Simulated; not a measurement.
**Worked sum: formation energy of GaN (rock salt, Fm-3m) from the elements**

We look at the formation energy of GaN (rock salt, Fm-3m) from the elements. Reaction: Ga (Cmce) + 1/2 N2 (gas) → GaN (rock salt). The sign is products less reactants. The value is per atom of the solid.

GaN (rock salt, Fm-3m), 2 atoms in the cell; this is a structure built by hand that this text hasn't matched to a measured one. Conventional cell: a = 4.2680 Å, b = 4.2680 Å, c = 4.2680 Å, α = 90.00°, β = 90.00°, γ = 90.00°.

Method: PAW, neutral cells at 0 K with nuclei at rest, on structures from PBE. The program runs with its default PAW set. Other levels take these structures. The lattices are those relaxed with PBE, so at other levels the solids can be strained, which adds to the spread. A dispersion term (D3(BJ), or D4 for r2SCAN) was computed beside these levels and is taken off wherever the name lacks it.

Total energies of the cells in eV, at zero smearing width. They compare only within one column; the weights balance every element.

```csv
cell,atoms,weight,r2SCAN,PBE+D3(BJ)
GaN (rock salt),2,+4,-4175.41957,-4167.55985
Ga (Cmce),4,−1,-15161.02595,-15133.22259
N2 (gas),2,−2,-769.61785,-768.03814
```

r2SCAN: 4 × (-4175.41957) − (-15161.02595) − 2 × (-769.61785) = -1.417 eV; dividing by 8 atoms gives -0.18 eV/atom.

PBE+D3(BJ): 4 × (-4167.55985) − (-15133.22259) − 2 × (-768.03814) = -0.941 eV; dividing by 8 atoms gives -0.12 eV/atom.

What follows from the r2SCAN value: A formula unit of GaN has 2 atoms, so it forms with -0.1771 × 2 = -0.354 eV, or -34.2 kJ/mol at 96.485 kJ/mol per eV.
